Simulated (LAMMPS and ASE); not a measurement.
Interatomic potentials scored against PBE on 6 thermal frames of NiSi melt or glass, 48 atoms, from CHGNet MD at 1370 K and 0 GPa (started from the melt; by its diffusion the run was liquid).

Reference: DFT, PBE, plane waves, the unnamed code's default PAW set, run with the unnamed code at one k-point, whose own sampling error enters the misses (most for metals); rms force 1.04 eV/Å, static pressure 1.4 GPa, which carries the basis error of a finite cutoff. Potentials ran in LAMMPS and ASE. The frames were drawn by CHGNet 0.3.0, which favours it. The MPtrj networks were trained on PBE and PBE+U, and their training set holds relaxations of crystals, many of these compositions among them. Potentials trained on another functional, or fitted to measurement, also carry the gap between that and the reference.

- SevenNet-l3i5: SevenNet-l3i5, trained on MPtrj
- SevenNet-0: SevenNet-0, trained on MPtrj
- CHGNet r2SCAN: CHGNet transfer-learned on r2SCAN data
- CHGNet 0.3.0: CHGNet 0.3.0, trained on MPtrj (PBE and PBE+U)

```json
[
 {"potential": "SevenNet-l3i5", "force RMSE (eV/Å)": "0.24", "RMSE over rms force": "0.23", "force correlation": "0.98", "relative energy RMSE (meV/atom)": "8.2", "static pressure miss (GPa)": "-2.5"},
 {"potential": "SevenNet-0", "force RMSE (eV/Å)": "0.25", "RMSE over rms force": "0.24", "force correlation": "0.97", "relative energy RMSE (meV/atom)": "4.5", "static pressure miss (GPa)": "-1.6"},
 {"potential": "CHGNet 0.3.0", "force RMSE (eV/Å)": "0.25", "RMSE over rms force": "0.24", "force correlation": "0.97", "relative energy RMSE (meV/atom)": "7.3", "static pressure miss (GPa)": "-3.6"},
 {"potential": "CHGNet r2SCAN", "force RMSE (eV/Å)": "0.56", "RMSE over rms force": "0.54", "force correlation": "0.93", "relative energy RMSE (meV/atom)": "9.2", "static pressure miss (GPa)": "-8.3"}
]
```
